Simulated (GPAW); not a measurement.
Input and output of a self-consistent single point for FeS2 (Pa-3, 12 atoms in the cell) (GPAW).

Method: PBE, LCAO dzp, GPAW PAW datasets PBE (gpaw-data 1.0.1) (GPAW).

```
FeS2
1.0
    5.31587     0.00000     0.00000
    0.00000     5.31587     0.00000
    0.00000     0.00000     5.31587
Fe S
4 8
Direct
  0.00000   0.50000   0.50000
  0.50000   0.50000   0.00000
  0.50000   0.00000   0.50000
  0.00000   0.00000   0.00000
  0.38538   0.11462   0.88538
  0.61462   0.88538   0.11462
  0.11462   0.88538   0.38538
  0.88538   0.11462   0.61462
  0.88538   0.38538   0.11462
  0.11462   0.61462   0.88538
  0.61462   0.61462   0.61462
  0.38538   0.38538   0.38538
```

Reference input (self-consistent single point, DFT PBE, LCAO dzp, GPAW PAW datasets PBE (gpaw-data 1.0.1)): mode = lcao; h = 0.18 Å; basis = dzp; xc = PBE; kpts = 3 3 3; mesh shift (steps) = 0 0 0; occupations.name = methfessel-paxton; occupations.width = 0.05 eV; occupations.order = 0; convergence.density = 1e-05 e/electron; convergence.energy = 1e-05 eV/electron; symmetry.symmorphic = false. This run's input differs from it in these lines:

```diff
@@ -22,3 +22,3 @@
 calc = GPAW(mode='lcao',
-            h=0.18,
+            h=0.255,
             basis='dzp',
```

Log, with long lists cut:

```
     iter     time        total  log10-change:
                         energy   eigst   dens
iter:   1 --:--:--   -74.822349        c
iter:   2 --:--:--   -71.535476        c -0.99
iter:   3 --:--:--   -69.566996        c -1.08
iter:   4 --:--:--   -68.870629        c -1.27
iter:   5 --:--:--   -68.718916        c -1.50
iter:   6 --:--:--   -68.700926        c -1.98
iter:   7 --:--:--   -68.691006        c -2.51
iter:   8 --:--:--   -68.691344        c -2.68
iter:   9 --:--:--   -68.690897c       c -3.16
iter:  10 --:--:--   -68.690890c       c -3.46
iter:  11 --:--:--   -68.690878c       c -3.49
iter:  12 --:--:--   -68.690875c       c -3.69
iter:  13 --:--:--   -68.690861c       c -3.73
iter:  14 --:--:--   -68.690861c       c -4.36
iter:  15 --:--:--   -68.690861c       c -4.39
iter:  16 --:--:--   -68.690860c       c -4.91
iter:  17 --:--:--   -68.690860c       c -5.51c
Converged after 17 iterations.

Dipole moment: (-0.066873, -0.066873, -0.066873) |e|*Ang

Energy contributions relative to reference atoms: (reference = -225338.777580)

Kinetic:       +140.717421
Potential:     -113.732323
External:        +0.000000
XC:             -97.728567
Entropy (-ST):   -0.000000
Local:           +2.052609
SIC:             +0.000000
--------------------------
Free energy:    -68.690860
Extrapolated:   -68.690860

Showing only first 2 kpts
 Kpt  Band  Eigenvalues  Occupancy
  0    38     10.31819    2.00000
  0    39     10.61159    2.00000
  0    40     11.30207    0.00000
  0    41     12.41849    0.00000

  1    38     10.62262    2.00000
  1    39     10.64608    2.00000
  1    40     12.21883    0.00000
  1    41     12.23837    0.00000

Fermi level: 11.08533

Gap: 0.656 eV
Transition (v -> c):
   [... lines left out ...]
Direct gap: 0.690 eV
   [... lines left out ...]
  1 Fe    0.00000    0.00000    0.00000
  2 Fe    0.00000    0.00000   -0.00000
  3 Fe    0.00000   -0.00000   -0.00000
  4 S    -0.41148    0.41148   -0.41148
  5 S     0.41148   -0.41148    0.41148
  6 S     0.41148   -0.41148   -0.41148
  7 S    -0.41148    0.41148    0.41148
  8 S    -0.41148   -0.41148    0.41148
  9 S     0.41148    0.41148   -0.41148
 10 S     0.41148    0.41148    0.41148
 11 S    -0.41148   -0.41148   -0.41148
```

The run converged in 17 iterations. Against the reference run the free energy rises by 160 meV/atom, the largest force goes from 0.914 to 0.713 eV/Å and the gap on the mesh hardly changes (0.657 to 0.656 eV).

The starting cell comes from a database of computed structures (which also holds hypothetical and non-ambient phases and stackings), without a prior relaxation at this level. Its lattice was rescaled by a random factor within 2.5 % of one. Values carry the incompleteness of an atom-centred basis.
